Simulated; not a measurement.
The parent structure is InP in the zinc blende structure (space group F-43m, No. 216; a = 5.960 Å). Axes: x, y, z lie along the cube axes.

Now apply this change: uniaxial strain ε_zz = −1.50 %, all other strain components held at zero, atoms relaxed at fixed cell.

All numbers come from PBE, PAW, 420 eV (no SOC).

Give the band edges at the high-symmetry points of the new zone, measured from its valence-band maximum.


```
point  valence edge (eV)  conduction edge (eV)
-----  -----------------  --------------------
Γ                   0.00                  0.48
X                  -2.22                  1.81
P                  -2.80                  4.27
N                  -0.92                  1.37
M                  -2.30                  1.73
S                  -1.96                  2.24
S₀                 -1.96                  2.24
R                  -2.80                  4.14
G                  -2.80                  4.14
```

The gap is 0.48 eV, direct at Γ.

Whether these cells are dynamically stable was not tested. k-point labels follow each cell's own Brillouin zone.
